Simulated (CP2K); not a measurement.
# Short convergence ladders for BP (R3m, 2 atoms in the cell)

```
BP
1.0
    3.22632     0.00000     0.00000
    1.61316     2.79407     0.00000
    1.61316     0.93136     2.63428
B P
1 1
Direct
  0.00633   0.00633   0.00633
  0.25000   0.25000   0.25000
```

Base method: PBE, GPW, DZVP-MOLOPT-SR-GTH basis, GTH-PBE potentials (GTH_POTENTIALS) (CP2K).

Base settings: CUTOFF = 400 Ry; REL_CUTOFF = 50 Ry; SMEAR/METHOD = FERMI_DIRAC; ELECTRONIC_TEMPERATURE = 580.23 K; KPOINTS/SCHEME = MONKHORST-PACK 3 3 3; XC_FUNCTIONAL = PBE; B/BASIS_SET = DZVP-MOLOPT-SR-GTH-q3; B/POTENTIAL = GTH-PBE-q3; P/BASIS_SET = DZVP-MOLOPT-SR-GTH-q5; P/POTENTIAL = GTH-PBE-q5.

**The setting basis**

Level of the last step: DFT PBE, GPW, TZV2P-MOLOPT-PBE-GTH basis, GTH-PBE potentials (POTENTIAL_UZH).

Moved along: B/BASIS_SET, P/BASIS_SET, METHOD, ADDED_MOS, B/POTENTIAL, P/POTENTIAL. The two pob sets are run with all electrons (GAPW), the MOLOPT sets with GTH potentials (GPW), so steps between the two kinds, the last one among them, mix the change of basis with that of the treatment of the core.

The second cell is the first with its lattice scaled by 0.98.

The mesh stays at the base's, so the ladder's end is converged at best in this setting alone.

The sets are ordered by size and need not be nested.

Only quantities that move along the ladder and can be compared are tabulated; the gap is left out on so coarse a mesh.

| basis (functions) | energy of the compressed cell less the first (meV/atom) | pressure (GPa) | largest difference of a force vector from the last step's (eV/Å) |
|---|---|---|---|
| SZV-MOLOPT-SR-GTH-q3; SZV-MOLOPT-SR-GTH-q5 (8) | 93.72 | 14.89 | 0.309 |
| DZVP-MOLOPT-PBE-GTH-q3; DZVP-MOLOPT-PBE-GTH-q5 (26) | 30.78 | 1.84 | 0.023 |
| DZVP-MOLOPT-SR-GTH-q3; DZVP-MOLOPT-SR-GTH-q5 (26) | 33.04 | 2.30 | 0.029 |
| pob-DZVP-rev2 (32) | 28.89 | 0.90 | 0.084 |
| TZVP-MOLOPT-PBE-GTH-q3; TZVP-MOLOPT-PBE-GTH-q5 (34) | 28.74 | 1.41 | 0.016 |
| pob-TZVP-rev2 (40) | 41.71 | 3.93 | 0.056 |
| TZV2P-MOLOPT-PBE-GTH-q3; TZV2P-MOLOPT-PBE-GTH-q5 (58) | 26.58 | 0.96 | 0.000 |

Coarsest basis (functions) that holds the forces within 0.02 eV/Å: not settled: the last two steps still differ by 0.056 eV/Å, over half the tolerance, so the ladder does not show it.

Coarsest basis (functions) that holds the pressure within 1 GPa: not settled: the last two steps still differ by 3.0 GPa, over half the tolerance, so the ladder does not show it.

Coarsest basis (functions) that holds the energy of the compressed cell less the first within 2 meV/atom: not settled: the last two steps still differ by 15 meV/atom, over half the tolerance, so the ladder does not show it.

Two neighbours can agree and both be off: pob-DZVP-rev2 (32) and TZVP-MOLOPT-PBE-GTH-q3; TZVP-MOLOPT-PBE-GTH-q5 (34) differ by 0.15 meV/atom in the energy of the compressed cell less the first, yet lie about 2.2 meV/atom from the last step.

**The setting rel cutoff**

The second cell is the first with its lattice scaled by 0.98.

The mesh stays at the base's, so the ladder's end is converged at best in this setting alone.

Only quantities that move along the ladder and can be compared are tabulated; the gap is left out on so coarse a mesh.

| REL_CUTOFF | free energy less the last step's (meV/atom) | energy of the compressed cell less the first (meV/atom) | pressure (GPa) | largest difference of a force vector from the last step's (eV/Å) |
|---|---|---|---|---|
| 10 Ry | -39.84 | 38.76 | 3.63 | 0.059 |
| 20 Ry | -0.98 | 33.29 | 2.36 | 0.000 |
| 30 Ry | -0.14 | 33.09 | 2.31 | 0.000 |
| 40 Ry | 0.00 | 33.04 | 2.30 | 0.000 |
| 50 Ry | 0.00 | 33.04 | 2.30 | 0.000 |
| 60 Ry | 0.00 | 33.04 | 2.30 | 0.000 |
| 80 Ry | 0.00 | 33.04 | 2.30 | 0.000 |
| 100 Ry | 0.00 | 33.04 | 2.30 | 0.000 |

Coarsest REL_CUTOFF that holds the forces within 0.005 eV/Å of the last step, with all finer ones: 20 Ry; the step before is off by 0.059 eV/Å.

Coarsest REL_CUTOFF that holds the free energy within 2 meV/atom of the last step, with all finer ones: 20 Ry; the step before is off by 40 meV/atom.

Coarsest REL_CUTOFF that holds the pressure within 0.1 GPa of the last step, with all finer ones: 20 Ry; the step before is off by 1.3 GPa.

On the base run: the starting cell has typed, rounded lattice constants, without a prior relaxation at this level. Its lattice was rescaled by up to half a per cent. One atom was moved a little off its site on purpose. Values carry the incompleteness of an atom-centred basis. In the base run, forces exceed 1 eV/Å.
